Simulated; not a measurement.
A 33-atom cell of Ni interstitial in beta tin, charge 0, off equilibrium (a step of a relaxation). The numbers are results of PBE, PAW (plane waves to 420 eV), not measurements. 5×5×3 Γ-centred k-points, no spin polarisation. The relaxation began from host sites. No random moves were made, so the site's symmetry is held. Other starts of this defect can end lower.

```
33
Lattice="5.935 5.935 0.000 -5.935 5.935 0.000 0.000 0.000 12.904" Properties=species:S:1:pos:R:3 pbc="T T T"
Sn     0.000     0.000     0.000
Sn    -2.968     2.968     1.613
Sn     0.000     2.968     0.806
Sn    -2.968     5.935     2.420
Sn     2.968     2.968     1.613
Sn     0.000     5.935     0.000
Sn     2.968     5.935     2.420
Sn     0.000     8.903     0.806
Sn     0.000     0.000     3.226
Sn    -2.968     2.968     4.839
Sn     0.000     2.968     4.033
Sn    -2.968     5.935     5.646
Sn     2.968     2.968     4.839
Sn     0.000     5.935     3.226
Sn     2.968     5.935     5.646
Sn     0.000     8.903     4.033
Sn     0.000     0.000     6.452
Sn    -2.968     2.968     8.065
Sn     0.000     2.968     7.259
Sn    -2.968     5.935     8.872
Sn     2.968     2.968     8.065
Sn     0.000     5.935     6.452
Sn     2.968     5.935     8.872
Sn     0.000     8.903     7.259
Sn     0.000     0.000     9.678
Sn    -2.968     2.968    11.291
Sn     0.000     2.968    10.485
Sn    -2.968     5.935    12.098
Sn     2.968     2.968    11.291
Sn     0.000     5.935     9.678
Sn     2.968     5.935    12.098
Sn     0.000     8.903    10.485
Ni    -1.811     1.811     0.000
```

Which atoms (counted from 1) feel the largest forces, and how much energy is released by the end of this relaxation?


| atom | Fx | Fy | Fz | size (eV/Å) |
|---|---|---|---|---|
| Sn3 | 2.23 | 1.57 | 0.94 | 2.88 |
| Sn31 | -1.57 | -2.23 | -0.94 | 2.88 |
| Sn26 | -1.29 | 1.58 | -1.83 | 2.74 |
| Sn2 | -1.58 | 1.29 | 1.83 | 2.74 |
| Ni33 | 1.35 | -1.35 | 0.00 | 1.91 |
| Sn1 | 0.60 | -0.60 | 0.00 | 0.85 |
Relaxation lowers the energy by 1.29 eV.
